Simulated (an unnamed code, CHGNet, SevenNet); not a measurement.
HfGeSe (P4/nmm, No. 129, 6 atoms in the cell; start mp-7917): properties by level of theory

```json
[
 {"level (code)": "CHGNet-r²SCAN", "equilibrium lattice constant a (Å)": "3.580", "lattice parameter c (Å)": "[?]"},
 {"level (code)": "SevenNet-0", "equilibrium lattice constant a (Å)": "3.721", "lattice parameter c (Å)": "8.278"},
 {"level (code)": "SevenNet-l3i5", "equilibrium lattice constant a (Å)": "3.718", "lattice parameter c (Å)": "8.275"},
 {"level (code)": "LDA (unnamed code)", "equilibrium lattice constant a (Å)": "3.642", "lattice parameter c (Å)": "[?]"},
 {"level (code)": "PBEsol (unnamed code)", "equilibrium lattice constant a (Å)": "3.673", "lattice parameter c (Å)": "8.143"},
 {"level (code)": "r²SCAN (unnamed code)", "equilibrium lattice constant a (Å)": "3.706", "lattice parameter c (Å)": "8.227"}
]
```

Some entries are withheld; supply them.


- CHGNet-r²SCAN, lattice parameter c (Å): 9.685
- LDA (unnamed code), lattice parameter c (Å): 8.074

Caveats: the cell has another shape than the first-principles one, perhaps another minimum in the same group (CHGNet-r²SCAN); the relaxation could not lower the start's symmetry, so the cell can be a saddle point above a distorted one (CHGNet-r²SCAN, SevenNet-0, SevenNet-l3i5, LDA, PBEsol, r²SCAN). The unnamed code's density-functional and Hartree–Fock values are scalar-relativistic unless marked +SOC, with PAW data made under PBE.

Static lattice: no zero-point or thermal effects.

A start named mp-… is a Materials Project structure, which need not be a measured phase.
